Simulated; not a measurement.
Take Ge in the diamond structure (space group Fd-3m, No. 227; a = 5.622 Å) as the base.

Computed with LDA, spin-orbit coupling left out.

Base values:

* **Gap character**: absent

Now apply this change: an isotropic linear strain of −1.50 %, atoms relaxed at fixed cell.

Predict the new energy relative to the base and gap character.

The energy goes up by 11 meV/atom; the gap character becomes indirect, Γ → L (base: absent).

Whether these cells are dynamically stable was not tested.
